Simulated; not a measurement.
Subject: the energy of the reaction as written. Reaction: 4 C (graphite) + Ni (fcc) → cell A. Negative: the products are lower in energy.

Cell A: a stack of composition NiC4 on the in-plane vectors of Ni (fcc, Fm-3m) (111), but not a cut of that crystal, 5 atoms, hexagonal cell of 2.45 Å (5.2 Å²), symmetry P6/mmm within 0.02 Å, 6.7 Å thick under 13 Å of vacuum, so it may be strained; planes from bottom to top: C2 | Ni | C2, in three parts with no bond between them, 3.4 Å apart at the widest; a model cell; spin state with PBE: net moment 0.8 μB a cell, k-point mesh 21×21×1.
```xyz
5
Lattice="2.4490 0.0000 0.0000 -1.2245 2.1209 0.0000 0.0000 0.0000 19.9501" Properties=species:S:1:pos:R:3 pbc="T T T"
C      0.0000     0.0000     6.6166
C      0.0000     1.4140     6.6166
Ni     1.2245     0.7070     9.9750
C      0.0000     0.0000    13.3334
C      0.0000     1.4140    13.3334
```

Reference: C (graphite, P6₃/mmc), 4 atoms in the cell, k-point mesh 18×18×6 on the run's own vectors. Conventional cell: a = b = 2.4650 Å, c = 6.7411 Å, α = β = 90.00°, γ = 120.00°.

Reference: Ni (fcc, Fm-3m), 1 atom in the cell, the relaxed perfect crystal repeated, atoms not moved again; spin state with PBE: net moment 0.6 μB a cell, k-point mesh 21×21×22 on the run's own vectors.

All numbers come from an electronic-structure code, plane waves with PAW, its PAW set soft_1, cutoff 420 eV, 500 eV for r2SCAN. The structures are at rest with PBE+D3(BJ), within the held lattices; other levels are single points on them. Neutral cells; Fermi-Dirac smearing of at most 0.10 eV in the solids, energies taken to zero width. The lattices are those relaxed with PBE+D3(BJ) or held as stated, so at other levels the solids can be strained, which adds to the spread. A dispersion term (D3(BJ), or D4 for r2SCAN) was computed beside these levels and is taken off wherever the name lacks it. Static lattices, no vibrational contributions. Cells are local rest points, mostly with their start's symmetry. Spin states are those reached from the starting moments, not proven ground states. No correction for cell size. Cell A has symmetry P6/mmm within 0.02 Å and got no random move, so less symmetric positions, which may lie lower, weren't tried.

Question: What value does PBE give?

Answer: 1.22 eV, for 4 C (graphite) + Ni (fcc) → cell A.

Question: List the value at the remaining levels and say how far they part.

Answer: 
```tsv
Level	value (eV)	less PBE
PBE+D3(BJ)	1.54	0.32
r2SCAN	1.35	0.13
r2SCAN+D4	1.48	0.26
```

The levels shown span 0.32 eV, from PBE (1.22) to PBE+D3(BJ) (1.54).
